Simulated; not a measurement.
Consider GaS in the beta-GaS type structure (space group P6_3/mmc, No. 194; layered, stacked along the Cartesian z axis).

```cif
data_Ga4S4
_chemical_formula_sum 'Ga4 S4'
_space_group_name_H-M_alt 'P63/mmc'
_space_group_IT_number 194
_space_group_name_Hall '-P 6c 2c'
_cell_length_a 3.59064
_cell_length_b 3.59064
_cell_length_c 15.44873
_cell_angle_alpha 90.000
_cell_angle_beta 90.000
_cell_angle_gamma 120.000
loop_
_atom_site_label
_atom_site_type_symbol
_atom_site_symmetry_multiplicity
_atom_site_Wyckoff_symbol
_atom_site_fract_x
_atom_site_fract_y
_atom_site_fract_z
_atom_site_occupancy
Ga1 Ga 4 f 0.33333 0.66667 0.17077 1
S1 S 4 f 0.66667 0.33333 0.10035 1
```

Computed with PBE-D3(BJ)/PAW, no spin-orbit coupling.

Before the change:

```
Property                         Value
-----------------------------  -------
Shortest interatomic distance  2.341 Å
In-plane lattice parameter a   3.591 Å
```

Modification: a free-standing slab of 2 layers (8 atoms, 4 a layer) is cut normal to the stacking axis, with 15 Å of vacuum and the in-plane cell relaxed.

Task: What happens to the excess energy per area of both faces, thickness between the outermost nuclei, shortest interatomic distance and in-plane lattice parameter a?

Result: The excess energy per area of both faces (slab less bulk energy over the cell's area: twice a surface energy) amounts to 0.30 J/m²; the thickness between the outermost nuclei amounts to 12.37 Å; the shortest interatomic distance is still 2.341 Å; the in-plane lattice parameter a stays 3.591 Å.

Slab and bulk use different k-meshes, which limits the precision of the excess energy. Stability against distortions was not tested.
